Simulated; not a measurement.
# LaScO3/NaNbO3 cubic perovskite (001) superlattice La5Na3Nb4Sc4O24 on SrTiO3, with like interfaces (LaScO3 and NaNbO3 held in this type, which need not be the stable form; untilted and non-polar, as the cell's symmetry holds it, where a distortion can lie lower)

A (001) superlattice of 4 unit cells of LaScO3 and 4 of NaNbO3 (both in the cubic perovskite type), in-plane lattice that of SrTiO3; the first cation plane of NaNbO3 is replaced by that of LaScO3, so both interfaces are alike; the cell holds La5O24Sc4Nb4Na3 (LaScO3 and NaNbO3 held in this type, which need not be the stable form; untilted and non-polar, as the cell's symmetry holds it, where a distortion can lie lower).

Method: PBE (plane waves to 420 eV, PAW). Scalar-relativistic, without spin–orbit coupling; the runs are not spin-polarised. Its k-point mesh 9×9×1, Fermi–Dirac width 0.05 eV.

The period is 32.90 Å and the in-plane lattice vector is 3.936 Å. The strain of bulk LaScO3 held on this lattice, in plane and along the normal comes out as -3.30 %, then +1.70 % and the strain of bulk NaNbO3 held on this lattice, in plane and along the normal is -1.00 %, then +0.36 %. The PBE gap of the superlattice by band count comes out as none or nearly none, so that it is metallic (the La plane in place of a Na plane brings two extra electrons per cell, which go into Nb conduction states) and the band offsets comes out as not given, since the middle of a layer isn't like its bulk (the averaged potential bends, or planes rumple or pair).

```
CELL_PARAMETERS angstrom
      3.93647     0.00000     0.00000
      0.00000     3.93647     0.00000
      0.00000     0.00000    32.90084
ATOMIC_POSITIONS crystal
  La 0.00000 0.00000 0.00270
  O  0.50000 0.50000 0.00097
  Sc 0.50000 0.50000 0.06433
  O  0.50000 0.00000 0.06444
  O  0.00000 0.50000 0.06444
  La 0.00000 0.00000 0.12752
  O  0.50000 0.50000 0.12721
  Sc 0.50000 0.50000 0.19019
  O  0.50000 0.00000 0.19010
  O  0.00000 0.50000 0.19010
  La 0.00000 0.00000 0.25315
  O  0.50000 0.50000 0.25315
  Sc 0.50000 0.50000 0.31612
  O  0.50000 0.00000 0.31621
  O  0.00000 0.50000 0.31621
  La 0.00000 0.00000 0.37879
  O  0.50000 0.50000 0.37910
  Sc 0.50000 0.50000 0.44198
  O  0.50000 0.00000 0.44187
  O  0.00000 0.50000 0.44187
  La 0.00000 0.00000 0.50361
  O  0.50000 0.50000 0.50534
  Nb 0.50000 0.50000 0.57010
  O  0.50000 0.00000 0.55996
  O  0.00000 0.50000 0.55996
  Na 0.00000 0.00000 0.64275
  O  0.50000 0.50000 0.62707
  Nb 0.50000 0.50000 0.69340
  O  0.50000 0.00000 0.69069
  O  0.00000 0.50000 0.69069
  Na 0.00000 0.00000 0.75315
  O  0.50000 0.50000 0.75315
  Nb 0.50000 0.50000 0.81291
  O  0.50000 0.00000 0.81562
  O  0.00000 0.50000 0.81562
  Na 0.00000 0.00000 0.86356
  O  0.50000 0.50000 0.87924
  Nb 0.50000 0.50000 0.93621
  O  0.50000 0.00000 0.94635
  O  0.00000 0.50000 0.94635
```
